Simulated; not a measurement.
System: LiAlO2 (R-3m, No. 166, 4 atoms in the cell; start mp-8001; another space group than a measured phase of this formula). Method: r²SCAN+rVV10 (PAW).

Settings: plane-wave cutoff 560 eV, 14×14×14 k mesh, Fermi–Dirac smearing 0.01 eV, scalar-relativistic PAW data made under PBE.

Cell (relaxed at this level):

```
CELL_PARAMETERS angstrom
      1.39551     0.80570     4.69958
     -1.39551     0.80570     4.69958
      0.00000    -1.61140     4.69958
ATOMIC_POSITIONS crystal
  Li 0.00000 0.00000 0.00000
  Al 0.50000 0.50000 0.50000
  O  0.23877 0.23877 0.23877
  O  0.76123 0.76123 0.76123
```

Problem. Predict the band gap.

Solution. 
- band gap = 7.52 eV (on the SCF k mesh)

Note: the relaxation could not lower the start's symmetry, so the cell can be a saddle point above a distorted one.

A start named mp-… is a Materials Project structure, which need not be a measured phase.
